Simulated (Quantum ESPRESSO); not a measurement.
Density of states of Os in a hypothetical double-hcp stacking (P6_3/mmc, 4 atoms in the cell); osmium's stable phase is simple hcp.

```xyz
4
Lattice="2.6898 0.0000 0.0000 -1.3449 2.3294 0.0000 0.0000 0.0000 8.6544" Properties=species:S:1:pos:R:3 pbc="T T T"
Os     0.0000     0.0000     0.0000
Os     0.0000     0.0000     4.3272
Os     0.0000     1.5529     2.1636
Os     1.3449     0.7765     6.4908
```

Computed with PBE, PseudoDojo standard norm-conserving (PBE) pseudopotentials (plane waves; Quantum ESPRESSO).

SCF settings: ecutwfc = 75 Ry; occupations = smearing; smearing = cold; degauss = 0.0099958 Ry; potentials = {Os: Os.upf}; K_POINTS = automatic 9 9 3 0 0 0; conv_thr = 1e-10 Ry. Keys of the DOS step: nscf.calculation = nscf; nscf.verbosity = high; nscf.nbnd = 40; nscf.startingwfc = random; nscf.diago_thr_init = 1e-06; nscf.K_POINTS = automatic 14 14 5 0 0 0; dos.x.fildos = dos.dat; dos.x.Emin = -15 eV; dos.x.Emax = 30 eV; dos.x.DeltaE = 0.05 eV; dos.x.ngauss = 0; dos.x.degauss = 0.00147 Ry.

The starting cell was generated: these elements placed on a structure prototype, without a prior relaxation; it need not be a known phase or ordering of this composition. Its lattice was rescaled by a random factor within 2.5 % of one. Spin-orbit coupling is off. Spin polarisation is off.

Total DOS (both spins), as means of the tabulated values in each energy bin; the zero is the program's Fermi level or highest filled level, and the curve is cut to this window:

```
E (eV) | states/eV/cell
    -7.80 | ################ 3.28
    -7.40 | ################ 3.40
    -7.00 | ########### 2.39
    -6.60 | ####################### 4.75
    -6.20 | ########################## 5.52
    -5.80 | ################ 3.41
    -5.40 | ############### 3.08
    -5.00 | ############## 2.85
    -4.60 | ############## 2.84
    -4.20 | ############################ 5.91
    -3.80 | ###################### 4.53
    -3.40 | ############################## 6.31
    -3.00 | ################## 3.77
    -2.60 | ##################### 4.43
    -2.20 | ############################ 5.79
    -1.80 | ############# 2.66
    -1.40 | ############# 2.80
    -1.00 | ############### 3.26
    -0.60 | ############## 2.86
    -0.20 | ###################### 4.61
     0.20 | ######### 1.81
     0.60 | ############# 2.64
     1.00 | ############ 2.63
     1.40 | ############ 2.55
```

The bins on either side of zero hold 4.61 and 1.81 states/eV/cell. The broadening is narrow for this k-mesh, so part of the jump between neighbouring bins is sampling noise, and the value at the Fermi level can't be read off closely. The curve shows a metal with a broad, partly filled d band, whose empty upper part runs on past the top of this window.
